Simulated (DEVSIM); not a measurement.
Structure: TaN/HfO2/p-Si capacitor, at 300 K.

Layer 1 from the left is HfO2, thickness (nm) 16.0. Layer 2 from the left is Si, thickness (nm) 820, Na (cm⁻³) 4.9e17.

Metal gate on the left, work function 4.4 eV. Fixed charge at the semiconductor interface 1.1e12 cm⁻² (in units of +e); no interface traps.

The device is made up for the run: typed textbook-type constants, with dimensions and the other settings drawn at random. Values at 300 K.

HfO2: gap (eV) 5.7, affinity (eV) 2.5, permittivity 22. Si: gap (eV) 1.124, affinity (eV) 4.05, permittivity 11.7, Nc (cm⁻³) 2.86e19, Nv (cm⁻³) 3.1e19.

Simulated with DEVSIM: 1D Poisson equation in equilibrium, Boltzmann statistics, complete ionisation; no quantum confinement or tunnelling. Metal contacts follow the ideal Schottky-Mott rule: no Fermi-level pinning, no interface dipoles.

Q: What does the simulation give for the threshold voltage (band bending 2φF), the minimum of the low-frequency capacitance?

A: threshold voltage (band bending 2φF) 0.42 V; minimum of the low-frequency capacitance 0.195 μF/cm².
